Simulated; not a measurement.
A structure of (W,Ta) alloy cell TaW (body-centred cubic start) off equilibrium:

```
CELL_PARAMETERS angstrom
      1.62142    -4.86461    -4.86646
      4.86562     1.62164     4.86680
     -4.86616    -4.86639     1.62330
ATOMIC_POSITIONS crystal
  W  0.87801 0.25388 0.87644
  Ta 0.93844 0.12714 0.44461
  W  0.43758 0.12400 0.93246
  W  0.49449 0.99674 0.50228
  Ta 0.74933 0.49364 0.74930
  Ta 0.81980 0.37972 0.31040
  W  0.30794 0.37282 0.81440
  Ta 0.37229 0.24642 0.37476
  Ta 0.62328 0.75600 0.62684
  Ta 0.68454 0.62029 0.18501
  Ta 0.00884 0.00401 0.99583
  W  0.18893 0.62759 0.68877
  W  0.25000 0.50461 0.25076
  Ta 0.55338 0.87255 0.06315
  W  0.06836 0.87560 0.56156
  W  0.12479 0.74499 0.12344
```

The numbers are results of PBE (plane waves to 420 eV, PAW), not measurements. No spin–orbit coupling; the runs are not spin-polarised. Its k-point mesh 5×6×5, Fermi–Dirac width 0.05 eV.

Task: What forces act on the atoms (eV/Å, in the order given), and what is the pressure?

Result: 
| atom | Fx | Fy | Fz |
|---|---|---|---|
| W1 | -0.141 | -0.056 | 0.049 |
| Ta2 | -0.066 | 0.288 | 0.110 |
| W3 | 0.000 | -0.057 | -0.159 |
| W4 | 0.106 | 0.104 | -0.049 |
| Ta5 | 0.229 | 0.217 | 0.182 |
| Ta6 | -0.189 | 0.059 | -0.052 |
| W7 | -0.015 | 0.067 | -0.100 |
| Ta8 | 0.206 | 0.015 | -0.129 |
| Ta9 | 0.021 | -0.295 | -0.387 |
| Ta10 | 0.096 | -0.045 | 0.121 |
| Ta11 | -0.433 | 0.099 | 0.333 |
| W12 | -0.002 | -0.045 | 0.063 |
| W13 | -0.030 | -0.241 | -0.145 |
| Ta14 | 0.123 | -0.359 | -0.176 |
| W15 | 0.114 | 0.052 | 0.139 |
| W16 | -0.021 | 0.195 | 0.201 |

Pressure: -0.21 GPa.
